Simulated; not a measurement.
Start of a relaxation of (BN)4/(BeO)4 wurtzite (10-10) superlattice on BN (BN held in this type, which need not be the stable form):

```xyz
32
Lattice="2.5545 0.0000 0.0000 0.0000 4.2246 0.0000 0.0000 0.0000 18.5249" Properties=species:S:1:pos:R:3 pbc="T T T"
B      0.0000     0.0000     0.0000
N      0.0000     1.5884     0.0000
B      1.2773     2.1123     0.7374
N      1.2773     3.7007     0.7374
B      1.2773     0.0000     2.2123
N      1.2773     1.5884     2.2123
B      0.0000     2.1123     2.9497
N      0.0000     3.7007     2.9497
B      0.0000     0.0000     4.4246
N      0.0000     1.5884     4.4246
B      1.2773     2.1123     5.1620
N      1.2773     3.7007     5.1620
B      1.2773     0.0000     6.6368
N      1.2773     1.5884     6.6368
B      0.0000     2.1123     7.3743
N      0.0000     3.7007     7.3743
Be     0.0000     0.0000     8.9180
O      0.0000     1.5884     8.9180
Be     1.2773     2.1123     9.7243
O      1.2773     3.7007     9.7243
Be     1.2773     0.0000    11.3370
O      1.2773     1.5884    11.3370
Be     0.0000     2.1123    12.1433
O      0.0000     3.7007    12.1433
Be     0.0000     0.0000    13.7559
O      0.0000     1.5884    13.7559
Be     1.2773     2.1123    14.5622
O      1.2773     3.7007    14.5622
Be     1.2773     0.0000    16.1749
O      1.2773     1.5884    16.1749
Be     0.0000     2.1123    16.9812
O      0.0000     3.7007    16.9812
```

The numbers are results of PBE (plane waves to 420 eV, PAW), not measurements. Scalar-relativistic, without spin–orbit coupling. Its k-point mesh 9×6×2, Fermi–Dirac width 0.01 eV.

Held fixed: cell quantities a, b, angles; free forces relaxed under 0.02 eV/Å.

Q: What does it relax into, and how much energy is released?

A: The energy falls by 0.482 eV, and the end has space group Pmc2_1, which the start had and the run cannot lower.

```xyz
32
Lattice="2.5545 0.0000 0.0000 0.0000 4.2246 0.0000 0.0000 0.0000 18.5204" Properties=species:S:1:pos:R:3 pbc="T T T"
B      0.0000     0.0059     0.0238
N      0.0000     1.5355     0.0285
B      1.2773     2.0688     0.7325
N      1.2773     3.6605     0.7094
B      1.2773    -0.0262     2.2086
N      1.2773     1.5532     2.2247
B      0.0000     2.0811     2.9533
N      0.0000     3.6650     2.9376
B      0.0000    -0.0312     4.4192
N      0.0000     1.5527     4.4349
B      1.2773     2.0861     5.1638
N      1.2773     3.6655     5.1478
B      1.2773    -0.0435     6.6399
N      1.2773     1.5482     6.6630
B      0.0000     2.1182     7.3487
N      0.0000     3.6478     7.3440
Be     0.0000    -0.0081     8.9190
O      0.0000     1.6339     8.8617
Be     1.2773     2.1462     9.7288
O      1.2773     3.7467     9.7935
Be     1.2773     0.0231    11.3411
O      1.2773     1.6347    11.2914
Be     0.0000     2.1381    12.1416
O      0.0000     3.7472    12.1881
Be     0.0000     0.0258    13.7513
O      0.0000     1.6349    13.7048
Be     1.2773     2.1354    14.5518
O      1.2773     3.7470    14.6015
Be     1.2773     0.0339    16.1641
O      1.2773     1.6344    16.0994
Be     0.0000     2.1042    16.9739
O      0.0000     3.7462    17.0311
```
